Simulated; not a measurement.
## Al on the Zr site + 1 H in monoclinic ZrO2

The numbers are results of PBE, PAW (plane waves to 420 eV), not measurements. Cell and caveats: 96-site cell; 2×2×2 shifted k-points; start: the Zr site; H antibonding at the neighbour; not converged in cell size; flagged in the runs: a host whose relaxation on this sampling wasn't shown to rest.

Neighbours after relaxation, in Å: of the Al atom: O 1.90, O 1.94, O 1.95, O 1.98, O 2.02, O 2.14, H 2.31; of the H atom: O 0.98, O 2.19, O 2.31, Al 2.31, O 2.49.

Formation energies E_f are those of the neutral cell. Chemical conditions: O-rich (Δμ(Zr) = -10.26 eV, Δμ(Al) = -7.45 eV, Δμ(H) = -1.25 eV, bounded by corundum, H2O molecule; only phases computed here count, gases as isolated molecules at 0 K); Zr-rich (Δμ(Zr) = 0.00 eV, Δμ(Al) = -1.08 eV, Δμ(H) = -0.87 eV, bounded by Zr4Al3 (P6/mmm), ZrH (P4_2/mmc); only phases computed here count, gases as isolated molecules at 0 K). Reference phases: Al: fcc Al, H: H2 molecule in a box, Zr: hcp Zr.

| charge | moment (μB) | point group | largest move off a lattice site (Å) | E_f, O-rich (eV) | E_f, Zr-rich (eV) |
|---|---|---|---|---|---|
| 0 | not spin-polarised | C1 | 0.41 | 1.08 | 4.59 |

Point groups are those of the whole cell at tolerances of 0.03 and 0.1 Å ("near" where only the looser one holds); none is given for unsettled states.

No other site or start that was run ended lower by more than 0.1 eV.

Flagged in the runs: a host whose relaxation on this sampling wasn't shown to rest.
